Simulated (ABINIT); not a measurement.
Input and output of a self-consistent single point for BaF₂ (Fm-3m, 3 atoms in the cell) (ABINIT).

Level of theory: PBE, PAW (JTH v2.0 PBE PAW) (plane waves; ABINIT 10.0.3).

```
CELL_PARAMETERS angstrom
      0.00000     3.10000     3.10000
      3.10000     0.00000     3.10000
      3.10000     3.10000     0.00000
ATOMIC_POSITIONS crystal
  Ba 0.00000 0.00000 0.00000
  F  0.25000 0.25000 0.25000
  F  0.75000 0.75000 0.75000
```

Reference input (self-consistent single point, DFT, PBE, plane waves, PAW (JTH v2.0 PBE PAW)): pseudos = [Ba.GGA_PBE-JTH.xml, F.GGA_PBE-JTH.xml]; ecut = 48 Ry; pawecutdg = 96 Ry; pawxcdev = 0; occopt = 3; tsmear = 0.01 eV; ngkpt = 6 6 6; nshiftk = 1; shiftk = 0 0 0; potentials = JTH v2.0 PBE PAW; nband = 17; kptopt = 1. This run's input differs from it in these lines:

```diff
@@ -23,3 +23,3 @@
 kptopt 1
-ngkpt 6 6 6
+ngkpt 5 5 5
 nshiftk 1
```

The program printed (abridged):

```
--- !BeginCycle
solver: {iscf: 17, nstep: 50, nline: 4, wfoptalg: 10, }
tolerances: {tolvrs: 1.00E-12, }
...

     iter   Etot(hartree)      deltaE(h)  residm     nres2
 ETOT  1  -74.885328345018    -7.489E+01 4.384E-02 2.974E+01
 ETOT  2  -74.881276722276     4.052E-03 2.373E-03 2.044E+01
 ETOT  3  -74.867145457002     1.413E-02 8.084E-04 1.420E+00
 ETOT  4  -74.867492813244    -3.474E-04 3.643E-04 1.212E-01
 ETOT  5  -74.867890353039    -3.975E-04 8.349E-05 1.902E-02
   [... 5 lines left out ...]
 ETOT 11  -74.868362587497    -1.974E-11 7.371E-06 1.310E-09
 ETOT 12  -74.868362587497     2.984E-13 2.283E-05 2.079E-11
 ETOT 13  -74.868362587498    -1.151E-12 3.564E-06 9.250E-12
 ETOT 14  -74.868362587496     2.004E-12 1.110E-05 2.518E-13
 At SCF step   14       nres2   =  2.52E-13 < tolvrs=  1.00E-12 =>converged.

 Cartesian components of stress tensor (hartree/bohr^3)
  sigma(1 1)= -6.67083978E-05  sigma(3 2)=  0.00000000E+00
  sigma(2 2)= -6.67083978E-05  sigma(3 1)=  0.00000000E+00
  sigma(3 3)= -6.67083978E-05  sigma(2 1)=  0.00000000E+00

 ----iterations are completed or convergence reached----

 reduced coordinates (array xred) for    3 atoms
       0.000000000000      0.000000000000      0.000000000000
       0.250000000000      0.250000000000      0.250000000000
       0.750000000000      0.750000000000      0.750000000000
 cartesian forces (eV/Angstrom) at end:
    1     -0.00000000000000     0.00000000000000    -0.00000000000000
    2     -0.00000000000000    -0.00000000000000     0.00000000000000
   [... lines left out ...]
 Fermi (or HOMO) energy (hartree) =   0.05892   Average Vxc (hartree)=  -0.32753
 Fermi (or HOMO) energy (eV) =   1.60321   Average Vxc (eV)=  -8.91265
   [... lines left out ...]
'-kT*entropy'       :  3.76317877059830E-16
total_energy        : -7.48683627040555E+01
total_energy_eV     : -2.03727175650976E+03
...

-Cartesian components of stress tensor (GPa)         [Pressure=  1.9626E+00 GPa]
- sigma(1 1)= -1.96262849E+00  sigma(3 2)=  0.00000000E+00
- sigma(2 2)= -1.96262849E+00  sigma(3 1)=  0.00000000E+00
- sigma(3 3)= -1.96262849E+00  sigma(2 1)=  0.00000000E+00

 Calculation completed.
```

The run converged in 14 iterations. Against the reference run the free energy stays essentially unchanged (within 1 meV/atom), the pressure stays at 1.96 GPa and the gap on the mesh goes from 6.784 to 6.770 eV.

The starting cell has typed, rounded lattice constants, without a prior relaxation at this level.
